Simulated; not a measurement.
Consider SiO2 (space group P3_221, No. 154).

```
CELL_PARAMETERS angstrom
      4.94899     0.00000     0.00000
     -2.47450     4.28595     0.00000
      0.00000     0.00000     5.44148
ATOMIC_POSITIONS crystal
  Si 0.00000 0.47043 0.33333
  Si 0.52957 0.52957 0.00000
  Si 0.47043 0.00000 0.66667
  O  0.26679 0.41257 0.21435
  O  0.58743 0.85422 0.88102
  O  0.73321 0.14578 0.45231
  O  0.85422 0.58743 0.11898
  O  0.41257 0.26679 0.78565
  O  0.14578 0.73321 0.54769
```

Cartesian axes are those of the cell as printed.

The values are results of an electronic-structure code, PBEsol, PAW, cutoff 420 eV, no spin-orbit coupling, not measurements.

Perturbation: uniaxial strain ε_zz = −2.25 %, all other strain components held at zero, atoms relaxed at fixed cell.

Problem. Predict the stress tensor and what it implies for the stiffness.

Solution. Stress of the strained cell less that of the base (GPa, compression positive):
```
   0.24    0.00    0.00
   0.00    0.24    0.00
   0.00    0.00    2.19
```

Then −Δσ_ii/ε with ε = -0.0225 gives secant stiffness values (nonlinear terms included at this strain): C33 ≈ 97 GPa.

No phonon test of stability was made.
